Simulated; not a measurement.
```
ZrO2
1.0
    5.25080     0.00000     0.00000
    0.00000     5.04504     0.00000
    0.00000     0.00000     5.06414
Zr O
4 8
Direct
  0.03143   0.26738   0.24692
  0.96857   0.73262   0.74692
  0.53143   0.73262   0.24692
  0.46857   0.26738   0.74692
  0.36773   0.07081   0.10945
  0.63227   0.92919   0.60945
  0.86773   0.92919   0.10945
  0.13227   0.07081   0.60945
  0.23273   0.53871   0.99963
  0.76727   0.46129   0.49963
  0.73273   0.46129   0.99963
  0.26727   0.53871   0.49963
```

No spin polarisation.

The values are results of DFT with PBEsol, PAW potentials and a 420 eV plane-wave cutoff, spin-orbit coupling left out, not measurements. Settings: 5×5×5 k-points, 0.05 eV Fermi–Dirac smearing.

Q: What valence-band top at Γ (three highest levels, from the VBM) does the calculation give?

A: 0.00, -0.11, -0.25 eV.

Q: What band gap does the calculation give?

A: 3.87 eV.

Q: What is the computed gap character?

A: Indirect, Γ → Y among the k-points sampled. The place of the conduction-band minimum is a near tie: without the pressure, the same calculation puts it at (0.2, 0.4, 0.4), with almost the same gap.

Load acts through the strain it causes; cell and atoms are relaxed under it. Whether these cells are dynamically stable was not tested. The cell was made from ZrO2 (space group Pca2_1, No. 29) by this change: pressure 0.7 GPa. This is not the structure that ZrO2 has at room temperature and ambient pressure.
